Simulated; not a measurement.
**(Si)14/(ZnS)2 zinc blende (110) superlattice on Si**

A (110) superlattice of 14 layers of Si and 2 of ZnS (Si in the diamond type, ZnS in the zinc blende type), in-plane lattice that of Si; the cell holds Si28Zn2S2.

Calculation: PBE (plane waves to 420 eV, PAW). No spin–orbit coupling; PBE gaps are too small against experiment. Its k-point mesh 6×5×1, Fermi–Dirac width 0.01 eV.

- period: 30.96 Å
- in-plane lattice vector: 3.869 Å
- strain of bulk ZnS held on this lattice, in plane and along the normal: +0.52 and +0.44 %, then -0.33 %
- PBE gap of the superlattice over the mesh and listed points off it: 0.71 eV

```yaml
crystal:
  lattice:
    - [3.86904, 0.00000, 0.00000]
    - [0.00000, 5.46735, 0.00000]
    - [0.00000, 0.00000, 30.95878]
  atoms:
    - { symbol: Si, position: [0.00000, 0.00797, 0.00211] }
    - { symbol: Si, position: [0.50000, 0.25429, 0.99981] }
    - { symbol: Si, position: [0.50000, 0.49045, 0.06353] }
    - { symbol: Si, position: [0.00000, 0.73966, 0.06244] }
    - { symbol: Si, position: [0.00000, 0.99237, 0.12498] }
    - { symbol: Si, position: [0.50000, 0.24203, 0.12587] }
    - { symbol: Si, position: [0.50000, 0.49217, 0.18817] }
    - { symbol: Si, position: [0.00000, 0.74211, 0.18761] }
    - { symbol: Si, position: [0.00000, 0.99218, 0.25016] }
    - { symbol: Si, position: [0.50000, 0.24205, 0.25056] }
    - { symbol: Si, position: [0.50000, 0.49222, 0.31299] }
    - { symbol: Si, position: [0.00000, 0.74219, 0.31269] }
    - { symbol: Si, position: [0.00000, 0.99218, 0.37520] }
    - { symbol: Si, position: [0.50000, 0.24211, 0.37546] }
    - { symbol: Si, position: [0.50000, 0.49218, 0.43794] }
    - { symbol: Si, position: [0.00000, 0.74211, 0.43768] }
    - { symbol: Si, position: [0.00000, 0.99222, 0.50014] }
    - { symbol: Si, position: [0.50000, 0.24219, 0.50044] }
    - { symbol: Si, position: [0.50000, 0.49218, 0.56297] }
    - { symbol: Si, position: [0.00000, 0.74205, 0.56257] }
    - { symbol: Si, position: [0.00000, 0.99217, 0.62496] }
    - { symbol: Si, position: [0.50000, 0.24211, 0.62553] }
    - { symbol: Si, position: [0.50000, 0.49237, 0.68815] }
    - { symbol: Si, position: [0.00000, 0.74203, 0.68727] }
    - { symbol: Si, position: [0.00000, 0.99045, 0.74960] }
    - { symbol: Si, position: [0.50000, 0.23966, 0.75069] }
    - { symbol: Si, position: [0.50000, 0.50797, 0.81102] }
    - { symbol: Si, position: [0.00000, 0.75429, 0.81332] }
    - { symbol: Zn, position: [0.00000, 0.03361, 0.87221] }
    - { symbol: S, position: [0.50000, 0.30240, 0.87399] }
    - { symbol: Zn, position: [0.50000, 0.53361, 0.94092] }
    - { symbol: S, position: [0.00000, 0.80240, 0.93914] }
```
